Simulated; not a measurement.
# HfN: response to strain

Consider HfN in the rock salt structure (space group Fm-3m, No. 225; a = 4.548 Å; relaxed with 0.1 eV smearing). Axes: x, y, z lie along the cube axes.

Strains are applied to the cell and any free atomic positions relax.

The values are results of PBE, no spin-orbit coupling, not measurements.

Notes on the quantities. energy relative to the base: free energy F; pressure: mean of the normal stresses, compression positive.

```json
[
 {"change": "base", "energy relative to the base": "0 meV/atom", "pressure": "0.0 GPa"},
 {"change": "tensor shear ε_xy = +1.43 %", "energy relative to the base": "+3.5 meV/atom", "pressure": "0.1 GPa"},
 {"change": "tensor shear ε_xy = +0.29 %", "energy relative to the base": "+0.1 meV/atom", "pressure": "0.0 GPa"},
 {"change": "tensor shear ε_xy = +0.86 %", "energy relative to the base": "+1.3 meV/atom", "pressure": "0.0 GPa"},
 {"change": "tensor shear ε_xy = +1.14 %", "energy relative to the base": "+2.3 meV/atom", "pressure": "0.0 GPa"},
 {"change": "tensor shear ε_xy = +1.71 %", "energy relative to the base": "+5.1 meV/atom", "pressure": "0.1 GPa"},
 {"change": "tensor shear ε_xy = +2.00 %", "energy relative to the base": "(withheld)", "pressure": "0.1 GPa"},
 {"change": "tensor shear ε_xy = +0.57 %", "energy relative to the base": "+0.6 meV/atom", "pressure": "0.0 GPa"}
]
```

What belongs in the blanks?


- tensor shear ε_xy = +2.00 %, energy relative to the base: +6.9 meV/atom

Whether these cells are dynamically stable was not tested. The final runs are not spin-polarised. An odd electron count without spin: HfN.
